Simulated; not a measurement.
An input (r2SCAN (plane waves to 500 eV, PAW, scalar-relativistic without spin-orbit coupling)):

Input:
```yaml
crystal:
  lattice:
    - [3.7860271211, 0, 0]
    - [0, 3.7860271211, 0]
    - [1.8930135605, -1.8930135605, 2.7703988795]
  atoms:
    - { symbol: P, position: [0.75, 0.75, 0.5] }
    - { symbol: Al, position: [0, 0, 0] }
basis: { ecutwfc: 500, ecutrho_ratio: 4, xc_grid: 4, fft_grid_basis: typed }
kpoints: { mp_grid: { grid: [10, 10, 10] } }
hamiltonian:
  xc: r2scan
  dispersion: none
  pseudopotentials: { kind: paw }
scf: { occupations: { method: fermi_dirac, width: 0.05 } }
relax: { f_tol: 0.005, max_steps: 50, cell: { stress_tol: 0.01, fix: [a, b, gamma] } }
output: { forces: true, stress: true }
checkpoint: { write: state.ck, write_every: 1000 }
```

### Question
Which symmetry and how many k-points will the program report, and about how many plane waves at Γ?

### Answer
Space group I-4m2 (ITA 119) with 8 operations, k-points 102 of 1000, and 975 plane waves at Γ.

### Question
And the final pressure?

### Answer
2.25 GPa (compression positive).

The cells carry an imposed strain or load. Whether these cells are dynamically stable was not tested. The cell was made from AlP in the zinc blende structure (space group F-43m, No. 216) by this change: biaxial strain −2.27 %, plane normal [001], relaxed out of plane.
